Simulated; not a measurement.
A (111) superlattice of 4 double layers of MgS and 5 of CdS (both in the zinc blende type), in-plane lattice that of MgS; the cell holds Mg4S9Cd5 (MgS and CdS held in this type, which need not be the stable form). The layers are 13.2 Å (MgS) and 17.7 Å (CdS) thick, and the averaged potential energy of an electron has a slope of +1.7 MV/cm × e in MgS.

Computed with PBE (plane waves to 420 eV, PAW). Scalar-relativistic, without spin–orbit coupling. Its k-point mesh 9×9×1, Fermi–Dirac width 0.01 eV.

What slope does periodicity ask of CdS, and what drop builds up across MgS?

The potential must return over a period, so the slope in CdS is −(+1.7) × 13.2 / 17.7 = -1.3 MV/cm × e if the steps at the two interfaces cancel; the supercell shows -1.4. The drop across MgS is 0.23 eV.
